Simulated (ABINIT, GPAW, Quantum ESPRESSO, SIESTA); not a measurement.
## One structure in several programs: Cu (Fm-3m, 1 atom in the cell)

Self-consistent single point.

```yaml
crystal:
  lattice:
    - [0.00000, 1.80660, 1.80660]
    - [1.80660, 0.00000, 1.80660]
    - [1.80660, 1.80660, 0.00000]
  atoms:
    - { symbol: Cu, position: [0.00000, 0.00000, 0.00000] }
```

All programs got the same cell, k-point mesh and kind of occupations (in SIESTA's words: PAO.EnergyShift = 0.01 Ry; MeshCutoff = 350 Ry; OccupationFunction = FD); potentials, basis and cutoffs are each program's usual ones.

```
code                                                                                                                                model  pressure (GPa)  k-points       cutoff
----------------  -----------------------------------------------------------------------------------------------------------------------  --------------  --------  -----------
SIESTA            GGA PBE, numerical atomic orbitals DZP, PseudoDojo PBE standard norm-conserving potentials (rewritten from UPF to PSML)           -0.86      2192  grid 350 Ry
GPAW                                                                                         PBE, GPAW PAW datasets PBE (gpaw-data 1.0.1)            3.16       145       850 eV
Quantum ESPRESSO                                                                         PBE, SSSP 1.1.2 precision (PBE) pseudopotentials           -0.49       145        75 Ry
ABINIT                                                                                                        PBE, PAW (JTH v2.0 PBE PAW)            1.43       145        60 Ry
```

The spread over the programs that give each value: pressure within 4.02 GPa.

The starting cell comes from a database of computed structures (which also holds hypothetical and non-ambient phases and stackings), without a prior relaxation at this level. Its lattice was rescaled by a random factor within 2.5 % of one. On SIESTA's run: Spin polarisation is off. Values carry the incompleteness of an atom-centred basis.

Question: Why do the programs differ, and what cannot be compared?

Answer: Differences of this kind can come from the potentials, where these differ, and from what each basis and cutoff leave unconverged. The valence holds different numbers of electrons (SIESTA 19, GPAW 11, Quantum ESPRESSO 19, ABINIT 19). The zero of total energies and Fermi levels follows the potentials and each program's conventions, so they are not compared here. SIESTA uses small atom-centred bases, whose incompleteness enters pressures, forces and empty levels differently from a plane-wave cutoff. The programs reduce the same mesh by symmetry to different extents, which changes the work and not the result.

Left out of this page: Elk (not drawn, or without a comparable value); FLEUR (with a known weakness of the program).
